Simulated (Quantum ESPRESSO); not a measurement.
Troubleshooting Quantum ESPRESSO: a failed run on ZrSe2 (P-3m1, 3 atoms in the cell). The aim is a self-consistent single point with DFT, PBE, plane waves, GBRV 1.5 ultrasoft (PBE) pseudopotentials.

Cell that was meant: a = 3.8706 Å, b = 3.8706 Å, c = 6.4997 Å, α = 90.00°, β = 90.00°, γ = 120.00°.

Part of the input:

```fortran
ATOMIC_POSITIONS {crystal}
Zr    0.000000000    0.000000000    0.000000000
Se    0.666666667    0.333333333    0.755880000
Se1    0.333333333    0.666666667    0.244120000
K_POINTS {automatic}
8 8 4  0 0 0
CELL_PARAMETERS {bohr}
```

Log, with long lists cut:

```
     This program is part of the open-source Quantum ESPRESSO suite
     for quantum simulation of materials; please cite

 %%%%%%%%%%%%%%%%%%%%%%%%%%%%%%%%%%%%%%%%%%%%%%%%%%%%%%%%%%%%%%%%%%%%%%%%%%%%%%
     Error in routine read_cards (3):
     species Se1 in ATOMIC_POSITIONS is nonexistent
 %%%%%%%%%%%%%%%%%%%%%%%%%%%%%%%%%%%%%%%%%%%%%%%%%%%%%%%%%%%%%%%%%%%%%%%%%%%%%%

     stopping ...
```

**Question.** Read the log: what does the program object to, and what is the fix?

**Answer.** The fault is an atom label that is not in the list of species. Labels in the positions must match the species card. To fix it, correct the label. The program stopped before any SCF iteration.

The sound input it was made from differs as follows (other fixes are possible):
```diff
-Se1    0.333333333    0.666666667    0.244120000
+Se    0.333333333    0.666666667    0.244120000
```

With that input, the run converged in 12 iterations: free energy E − TS -2539.5655 eV; top of the valence band (on the code's own zero) 6.13 eV; gap on the k-point mesh 0.51 eV; pressure -2.68 GPa; largest force (vector length) 0.348 eV/Å (DFT, PBE, plane waves, GBRV 1.5 ultrasoft (PBE) pseudopotentials).

On the sound input: the starting cell comes from a database of computed structures (which also holds hypothetical and non-ambient phases and stackings), without a prior relaxation at this level. Its lattice was rescaled by a random factor within 2.5 % of one.
